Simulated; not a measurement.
# Converging the k-point mesh: KMgF3 (P4mm, 5 atoms in the cell)

```
KMgF3
1.0
    4.00995     0.00000     0.00000
    0.00000     4.00995     0.00000
    0.00000     0.00000     4.00995
K Mg F
1 1 3
Direct
  0.00000   0.00000   0.01247
  0.50000   0.50000   0.50000
  0.50000   0.00000   0.50000
  0.00000   0.50000   0.50000
  0.50000   0.50000   0.00000
```

Computed with LDA (PW92), default PAW files made with PBE (plane waves).

Base settings: basis.ecutwfc = 420 eV; kpoints.mp_grid.grid = 6 6 6; hamiltonian.xc = lda; hamiltonian.pseudopotentials = {kind: paw} (the program's default PAW files); scf.occupations.method = fermi_dirac; scf.occupations.width = 0.02 eV.

The second cell is the first with its lattice scaled by 0.98.

Only quantities that move along the ladder and can be compared are tabulated.

The count of work is k-points × plane waves × bands × iterations; it is no time. 

The starting cell has typed, rounded lattice constants, without a prior relaxation at this level. Its lattice was rescaled by up to half a per cent. One atom was moved a little off its site on purpose. In the base run, with a pressure of about -6 GPa the cell is away from its equilibrium volume at this level.

Steps (kpoints.mp_grid.grid): 2 2 2; 3 3 3; 4 4 4; 5 5 5; 6 6 6; 7 7 7; 8 8 8; 9 9 9; 10 10 10; 11 11 11; 12 12 12; 13 13 13; 15 15 15; 16 16 16; 18 18 18.

### Question
What is the coarsest kpoints.mp_grid.grid that holds the energy of the compressed cell less the first within 0.2 meV/atom of the last step, with all finer ones?

### Answer
3 3 3, at 0.011 of the last step's count of work; the step before is off by 0.37 meV/atom.

### Question
What is the coarsest kpoints.mp_grid.grid that holds the free energy within 2 meV/atom of the last step, with all finer ones?

### Answer
3 3 3, at 0.011 of the last step's count of work; the step before is off by 4.0 meV/atom.

| kpoints.mp_grid.grid | free energy less the last step's (meV/atom) | energy of the compressed cell less the first (meV/atom) | gap on the mesh (eV) | count of work / last |
|---|---|---|---|---|
| 2 2 2 | 3.99 | -16.57 | 6.844 | 0.011 |
| 3 3 3 | 0.08 | -16.81 | 7.013 | 0.011 |
| 4 4 4 | -0.05 | -16.87 | 6.850 | 0.033 |
| 5 5 5 | 0.00 | -17.08 | 6.913 | 0.033 |
| 6 6 6 | 0.02 | -16.95 | 6.850 | 0.073 |
| 7 7 7 | 0.02 | -16.88 | 6.883 | 0.073 |
| 8 8 8 | -0.02 | -16.93 | 6.850 | 0.14 |
| 9 9 9 | 0.01 | -16.93 | 6.870 | 0.14 |
| 10 10 10 | 0.05 | -16.99 | 6.850 | 0.23 |
| 11 11 11 | 0.00 | -16.93 | 6.863 | 0.23 |
| 12 12 12 | 0.01 | -16.95 | 6.850 | 0.36 |
| 13 13 13 | 0.01 | -16.93 | 6.860 | 0.36 |
| 15 15 15 | -0.01 | -16.95 | 6.857 | 0.52 |
| 16 16 16 | -0.01 | -16.92 | 6.850 | 0.74 |
| 18 18 18 | 0.00 | -16.94 | 6.850 | 1.0 |

The energy difference between the two cells stays within 1 meV/atom of the last step's from 2 2 2 on, the total only from 3 3 3 on: much of the error is common to both cells and cancels.

The gap on the mesh jumps up and down from mesh to mesh; it is no smooth measure of convergence.

Keys are those of the program.
